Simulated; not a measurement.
For CsCl-type PdIn, PBE (PAW) gives:

- lattice parameter a: 3.306 Å
- bulk modulus B0: 109 GPa
- formation enthalpy: -0.486 eV/atom

Q: What does Hartree–Fock (plane waves, PAW) give for the same quantities?

A: 
- lattice constant a: 3.350 Å (goes up by 1.3 %)
- bulk modulus: 100 GPa (decreases by 8.3 %)
- formation enthalpy: -0.949 eV/atom (moves by -0.463 eV/atom)

Changes are worked out from the printed values.

Unless a cell is named, each level is at its own relaxed cell (PBE 18.06, Hartree–Fock 18.79 Å³/atom).

Levels without +SOC leave out spin–orbit coupling, which shifts energies and cells of such heavy elements.

The crystal itself was run without spin with PBE, Hartree–Fock; a magnetic state was not tried in these runs.

Caveats: under Hartree–Fock the reference fcc Pd swells to 29.0 Å³/atom, far above its measured volume, with a bulk modulus of only about 4 GPa, so the Hartree–Fock formation enthalpy is taken against a very weakly bound metal and isn't a sign of stronger bonding in PdIn alone. The program's density-functional and Hartree–Fock values are scalar-relativistic unless marked +SOC, with PAW data made under PBE.
